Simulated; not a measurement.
Defect migration in RbAlF4 (P4/mbm): interstitial H, charge state +1. Method: PBE, PAW (plane waves to 420 eV).

Settings: 96 host sites, the relaxed PBE lattice, the Γ point alone, smearing 0.01 eV, spin-restricted, no image-charge correction. No zero-point or tunnelling terms. The charge state is imposed; whether it is stable for some Fermi level was not computed. Sites that were not tried may lie lower.

Barriers: single points on a 2×2×2 k-point mesh shifted by half a step at the bands' geometries.

A. a concerted move, in which H travels most; the atom moves 2.38 Å along (-0.25, 0.25, -0.24) of the unit cell; the moving atom starts with neighbours 2 F at 1.15, F at 2.19 Å and ends with F at 1.16, F at 1.16 Å; saddle order not checked.
B. a concerted move, in which H travels most; the atom moves 2.55 Å along (-0.25, -0.25, 0.27) of the unit cell; the moving atom starts with neighbours 2 F at 1.15, F at 2.19 Å and ends with F at 1.05, F at 1.26 Å; saddle order not checked.

Put the candidates in order of forward barrier, lowest first, for PBE, PAW.

B (0.89 eV), A (1.04 eV)
